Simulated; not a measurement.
Base system: BeS in the zinc blende structure (space group F-43m, No. 216).

```yaml
crystal:
  lattice:
    - [0.00000, 2.43806, 2.43806]
    - [2.43806, 0.00000, 2.43806]
    - [2.43806, 2.43806, 0.00000]
  atoms:
    - { symbol: Be, position: [0.00000, 0.00000, 0.00000] }
    - { symbol: S, position: [0.25000, 0.25000, 0.25000] }
```

Cartesian axes are those of the cell as printed.

Method: DFT with PBE, PAW potentials and a 420 eV plane-wave cutoff, scalar-relativistic without spin-orbit coupling.

Strains are applied to the cell and any free atomic positions relax.

One change was made to it. Results:

The electron mass goes from 0.84 mₑ along k, 0.29 mₑ across (at X) to 0.78 mₑ along k, 0.29 mₑ across (at X); the band gap drops by 0.33 eV to 2.82 eV; the valence-band top at Γ (three highest levels, from the VBM) changes from 0.00, 0.00, 0.00 eV to 0.00, -0.16, -0.16 eV.

Name the change that was made.
(A) uniaxial strain ε_zz = +1.00 %
(B) uniaxial strain ε_zz = −0.50 %
(C) uniaxial strain ε_zz = −3.00 %

C, uniaxial strain ε_zz = −3.00 %. For comparison, the band gap in the other runs: uniaxial strain ε_zz = +1.00 % gives 3.12 eV; uniaxial strain ε_zz = −0.50 % gives 3.09 eV.

Effective masses come from finite differences of ±0.01 Å⁻¹. Along k means along the line from Γ to the band edge. Stability against distortions was not tested.
